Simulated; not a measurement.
Starting structure for a constructed model of the (111) surface of fcc Rh, a pseudomorphic layer of V in the host's stacking (bottom of the slab: a bare face, its two planes held).

```yaml
crystal:
  lattice:
    - [2.70822, 0.00000, 0.00000]
    - [-1.35411, 2.34539, 0.00000]
    - [0.00000, 0.00000, 30.00000]
  atoms:
    - { symbol: Rh, position: [0.33333, 0.66667, 0.27170] }
    - { symbol: Rh, position: [0.66667, 0.33333, 0.34540] }
    - { symbol: Rh, position: [0.00000, 0.00000, 0.41911] }
    - { symbol: Rh, position: [0.33333, 0.66667, 0.49282] }
    - { symbol: Rh, position: [0.66667, 0.33333, 0.56653] }
    - { symbol: Rh, position: [0.00000, 0.00000, 0.64024] }
    - { symbol: V, position: [0.33333, 0.66667, 0.72830] }
```

Calculation: PBE (plane waves to 420 eV, PAW).

Model: 7-atom slab, 13.7 Å thick at the start with caps and adatoms (thin: gaps and levels are the slab's own), 16x16x1 mesh, Fermi-Dirac 0.1 eV, dipole correction, 2 atoms held, the rest relaxed; start symmetry kept, larger cells not searched; spin-polarised, no spin-orbit, no U. Held atoms (counted from 1): 1, 2.

### Question
Which atoms move most when this structure relaxes, how far, and what energy is gained?

### Answer
the energy falls by 0.66 eV. In PBE it lies 0.05 eV a 1x1 cell over the lowest computed structure of the same composition (a pseudomorphic layer of V in the other hollow). Moves over a fifth of the largest (Å, atoms counted from 1):

```csv
atom,Δx,Δy,Δz
V7,0.00,0.00,-0.51
```

Path of the relaxation:

| step | E − E_final (eV) | largest force component (eV/Å) |
|---|---|---|
| 1 | 0.663 | 1.542 |
| 2 | 0.203 | 1.275 |
| 3 | 0.021 | 0.445 |
| 4 | 0.005 | 0.253 |
| 5 | 0.000 | 0.018 |
| 6 | 0.000 | 0.018 |
